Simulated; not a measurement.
Start from Ga2O3 (space group C2/m, No. 12; a = 12.256 Å, b = 3.039 Å, c = 5.808 Å, α = γ = 90.00°, β = 103.81°).

Level of theory: r2SCAN, scalar-relativistic without spin-orbit coupling.

Before the change:

Shortest interatomic distance: 183.4 pm
Gap character: indirect, k = (0.455, -0.455, -1/2) in the run's primitive reciprocal basis → Γ

Now apply this change: full substitution Ga → B; the structure is relaxed again.

Task: How does this affect the shortest interatomic distance?

Result: The shortest interatomic distance drops by 36.4 pm to 147.0 pm.

Task: What does the calculation give for the gap character after the change?

Result: The gap character becomes indirect, Γ–C (33 % along) → V₂ (base: indirect, k = (0.455, -0.455, -1/2) in the run's primitive reciprocal basis → Γ).

Stability against distortions was not tested. As relaxed here, B2O3 is a hypothetical phase, not in the database extracts checked. B2O3 changed shape or symmetry markedly on relaxing and may have left the parent's structure type.
